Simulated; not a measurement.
Starting structure for a constructed model of the (110) surface of bcc W, a pseudomorphic layer of Pt in the host's stacking (bottom of the slab: a bare face, its two planes held).

```yaml
crystal:
  lattice:
    - [2.75768, 0.00000, 0.00000]
    - [-0.91923, 2.59996, 0.00000]
    - [0.00000, 0.00000, 30.00000]
  atoms:
    - { symbol: W, position: [0.50000, 0.50000, 0.26803] }
    - { symbol: W, position: [0.00000, 0.00000, 0.34309] }
    - { symbol: W, position: [0.50000, 0.50000, 0.41814] }
    - { symbol: W, position: [0.00000, 0.00000, 0.49320] }
    - { symbol: W, position: [0.50000, 0.50000, 0.56825] }
    - { symbol: W, position: [0.00000, 0.00000, 0.64330] }
    - { symbol: Pt, position: [0.50000, 0.50000, 0.73197] }
```

Computed with PBE (plane waves to 420 eV, PAW).

Model: 7-atom slab, 13.9 Å thick at the start with caps and adatoms (thin: gaps and levels are the slab's own), 14x14x1 mesh, Fermi-Dirac 0.1 eV, dipole correction, 2 atoms held, the rest relaxed; symmetry of the start imposed; no spin, no spin-orbit, no U. Held atoms (counted from 1): 1, 2.

Problem. Which atoms move most when this structure relaxes, how far, and what energy is gained?

Solution. the energy falls by 0.68 eV. It is one candidate, not shown to be the stable structure of the face. Moves over a fifth of the largest (Å, atoms counted from 1):

| atom | Δx | Δy | Δz |
|---|---|---|---|
| Pt7 | 0.00 | 0.00 | -0.56 |

Path of the relaxation:

```
step  E − E_final (eV)  largest force component (eV/Å)
----  ----------------  ------------------------------
1                0.682                           1.818
2                0.206                           1.311
3                0.034                           0.462
4                0.000                           0.036
5                0.000                           0.007
```
